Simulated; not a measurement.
Band offsets of GaN less BP at a (001) junction, both in the zinc blende type (GaN held in this type, which need not be the stable form) on the lattice of BP, left-cation interfaces, from a 6/6 superlattice relaxed at PBE. Every level ran on that geometry; hybrids on coarser meshes.

Methods: PBE (plane waves to 420 eV, PAW); HSE06 (plane waves to 420 eV, PAW); HSE06 with spin-orbit coupling (plane waves to 420 eV, PAW). Geometries and values that name no level are of the first. Values not marked SOC have no spin–orbit coupling; PBE gaps are too small against experiment. Its k-point mesh 7×7×1, Fermi–Dirac width 0.01 eV. HSE06 ran on meshes of its own (6×6×5, 5×5×1, 5×5×4); its edges and gaps are taken over the mesh and over extra points off it, mostly where PBE has its edges.

| level | valence offset (eV) | conduction offset (eV) | alignment |
|---|---|---|---|
| PBE | -1.23 | -0.94 | – |
| HSE06 edges, PBE line-up | (withheld) | (withheld) | – |
| HSE06 | (withheld) | (withheld) | – |
| HSE06+SOC | (withheld) | (withheld) | – |

**Question.** Fill in the missing entries.

**Answer.** 
- HSE06 edges, PBE line-up, valence offset (eV): -1.63
- HSE06 edges, PBE line-up, conduction offset (eV): -0.85
- HSE06, valence offset (eV): -1.60
- HSE06, conduction offset (eV): -0.82
- HSE06+SOC, valence offset (eV): -1.60
- HSE06+SOC, conduction offset (eV): -0.82

Against the last row, PBE's valence offset differs by +0.37 eV and its conduction offset by -0.12 eV (PBE less that row).
